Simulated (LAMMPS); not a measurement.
An MD run on HfO2 (fluorite) with 30 % of Hf sites Yb, with oxygen vacancies for neutrality, 730 atoms, at 1000 K and 0 GPa, heated as the crystal.

All values are model results, not measurements: classical MD, Buckingham potential of Lewis and Catlow, J. Phys. C 18, 1149 (1985), first set, used with rigid ions (no shells), PPPM sums, short-range terms cut at 10 Å, modified for these runs by an r^-4 repulsive force inside the short-range force's maximum (LAMMPS).

Problem. Predict the state found, the coordination number of Yb by O, the volume per atom, the density, the coordination number of O by Yb.

Solution. state found: crystal, with Hf and Yb staying on their sites and a few oxygen ions hopping within about 100 ps; coordination number of Yb by O: 7.40 (counted to 3.26 Å); volume per atom: 12.148 ± 0.002 Å³/atom; density: 9.899 ± 0.002 g/cm³; coordination number of O by Yb: 1.19 (counted to 3.26 Å).

Caution: the potential ionic pair potential lewis1985a is fitted to static crystal properties with a polarisable anion, which is rigid here. Caution: the random arrangement on this lattice is imposed, and need not be a phase that exists in equilibrium.
